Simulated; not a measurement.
Worked example: self-consistent single point of MnBe3 (P4mm, 4 atoms in the cell) in the unnamed code.

Method: LDA (PW92), default PAW files made with PBE (plane waves; the unnamed code).

```
CELL_PARAMETERS angstrom
      3.23548     0.00000     0.00000
      0.00000     3.23548     0.00000
      0.00000     0.00000     3.23548
ATOMIC_POSITIONS crystal
  Be 0.01545 0.50000 0.50000
  Be 0.50000 0.00000 0.50000
  Be 0.50000 0.50000 0.00000
  Mn 0.00000 0.00000 0.00000
```
Moments meant for the start (each program seeds them in its own way; μB, in the order of the atoms Be Be Be Mn): 0.0 0.0 0.0 4.0.

Reference input (self-consistent single point, DFT, LDA (PW92), plane waves, default PAW files made with PBE): basis.ecutwfc = 420 eV; kpoints.mp_grid.grid = 8 8 8; hamiltonian.xc = lda; hamiltonian.pseudopotentials = {kind: paw} (the program's default PAW files); magnetization.spin_polarized = true; scf.occupations.method = gaussian; scf.occupations.width = 0.1 eV. This run's input differs from it in these lines:

Unnamed-code input:
```diff
@@ -11,3 +11,3 @@
 basis:
-  ecutwfc: 420.0
+  ecutwfc: 170.0
 kpoints:
```

Log, with long lists cut:

```
SCF iter   1: F=—  HF=-4096.939679 eV  |F-HF|=—  |Δ(HF+E_count)|=         —  Δρ=4.17e-1 (↑4.17e-1 ↓8.12e-2)  dr2=3.81e1  dr2_m=1.67e1  M=0.099 μB ∫|m|=0.192 μB  β_m=0.30  ethr=3.10e-3  ⟨swp⟩=5.1  Hψ=11236  notcnv=0
Mixer restart at iter 1: flushing history
all-band conjugate gradients solve this SCF's bands
preconditioner: auto → none
   [... lines left out ...]
SCF iter  12: F=—  HF=-4080.796463 eV  |F-HF|=—  |Δ(HF+E_count)|=   1.40e-8  Δρ=1.22e-6 (↑1.22e-6 ↓6.63e-7)  dr2=1.23e-9  dr2_m=8.01e-11  M=0.515 μB ∫|m|=0.565 μB  β_m=0.80  ethr=4.33e-11  ⟨swp⟩=2.0  Hψ=3441  notcnv=0  defer=187
SCF iter  13: F=-4080.796463 eV  HF=-4080.796463 eV  |F-HF|=4.65e-10  |Δ(HF+E_count)|=  6.68e-10  Δρ=7.50e-7 (↑7.50e-7 ↓4.63e-7)  dr2=5.59e-10  dr2_m=7.98e-12  M=0.515 μB ∫|m|=0.565 μB  ethr=5.85e-12  ⟨swp⟩=4.5  Hψ=8911  notcnv=0
SCF 1 converged in 13 iterations: F = -4080.796463 eV  dr2 = 5.59e-10
Magnetization: 0.5153 μB (10.7577 up, 10.2423 down)
Absolute magnetization: 0.5655 μB (∫|ρ↑−ρ↓|, with the PAW one-centre terms)
Spin contamination: 0.0057 ħ² per cell (⟨S²⟩ above its minimum at these occupations)
Per-site moments (μB) at R_I (Å): [(-0.0033359088247106173, 0.9292601546676055), (-0.0032902061698064445, 0.9292601546676055), (-0.003290206169806355, 0.9292601546676055), (0.498650463150038, 0.9437301041438458)]
Free energy (F): -4080.796463 eV
Internal energy: -4080.784237 eV  (E = F + TS)
E sigma→0 (E₀):  -4080.790350 eV
Entropy (-TS):   -0.012227 eV (-3.057 meV/atom)
Fermi energy:    11.753996 eV
--- Forces (eV/Å), atoms counted from 1 ---
  atom   1  Be    -0.34696212    -0.00000000     0.00000000
   [... lines left out ...]
  atom   4  Mn     0.15802778    -0.00000000     0.00000000
--- Stress (GPa, compression-positive) ---
        8.612479       0.000000       0.000000
        0.000000       8.526554       0.000000
        0.000000       0.000000       8.526554
  P = ⅓ Tr σ = 8.5552 GPa (85.552 kbar)
  The stress holds the Pulay correction. Without it, at fixed plane waves, as pw.x and ABINIT print it: P = -477.7153 GPa
```

The run converged in 13 iterations. Against the reference run the free energy goes up by 6.46 eV/atom, the pressure goes from -7.83 to 8.56 GPa, the largest force goes from 0.378 to 0.347 eV/Å and the size of the net moment goes from 0.20 to 0.13 μB/atom.

The starting cell comes from a database of computed structures (which also holds hypothetical and non-ambient phases and stackings), without a prior relaxation at this level. Its lattice was rescaled by up to half a per cent. One atom was moved a little off its site on purpose. The moments shrank to a small part of their start, a low-spin state that need not be the lowest. The unnamed code's pressure includes its estimate of the finite-basis (Pulay) stress. Without the estimate this run gives -477.72 GPa. The cutoff lies below the one recommended for these files.
